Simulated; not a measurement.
**How the smallest direct gap on the k points sampled of TeO2 (P2₁2₁2₁, No. 19) moves with the method**

No measured value is used here.

| level (code) | value (eV) | cell (Å³/atom) |
|---|---|---|
| LDA | 3.03 | 15.23 |
| BLYP | 3.15 | 18.79 |
| PBEsol-D3(BJ) | 2.96 | 14.02 |
| rVV10 | 2.93 | 15.57 |
| r²SCAN | 3.51 | 15.23 |
| r²SCAN-D4 | ? | 15.36 |
| r²SCAN+rVV10 | 3.60 | 15.14 |
| B3LYP (VWN-RPA form) | ? | 15.23 |
| HSE06 | 4.62 | 16.45 |
| HSE06+SOC | 4.15 | 15.14 |
| PBE0 | ? | 16.37 |
| G0W0@PBEsol | ? | 15.13 |

**Question.** Complete the blanks.

**Answer.** 
- r²SCAN-D4, value (eV): 3.65
- B3LYP (VWN-RPA form), value (eV): 4.75
- PBE0, value (eV): 5.34
- G0W0@PBEsol, value (eV): 4.69

At these levels the smallest gap is indirect and lower: LDA 2.89, BLYP 2.92, PBEsol-D3(BJ) 2.90, rVV10 2.85, r²SCAN 3.34, r²SCAN-D4 3.53, r²SCAN+rVV10 3.51, B3LYP (VWN-RPA form) 4.53, HSE06 4.25, HSE06+SOC 4.02, PBE0 4.98, G0W0@PBEsol 4.49 eV. Computed values are for a static lattice. Spin–orbit coupling is included only where a level's name says +SOC; with heavier elements it mostly lowers gaps and can invert bands.  BLYP: the cell is over a tenth larger than the published one: the level's own overestimate, since rVV10 and r²SCAN with dispersion come close to the published cell. G0W0@PBEsol: the correction to the complete basis was taken at k points off the band edges. Values are at the level's own equilibrium cell; LDA at the measured cell; r²SCAN at the measured cell; B3LYP (VWN-RPA form) at the measured cell; HSE06+SOC at the PBEsol cell, so its difference from HSE06 holds the change of cell as well as spin–orbit coupling; G0W0@PBEsol at the measured cell. Cutoffs and k meshes differ between the levels. The program's density-functional and Hartree–Fock values are scalar-relativistic unless marked +SOC, with PAW data made under PBE.
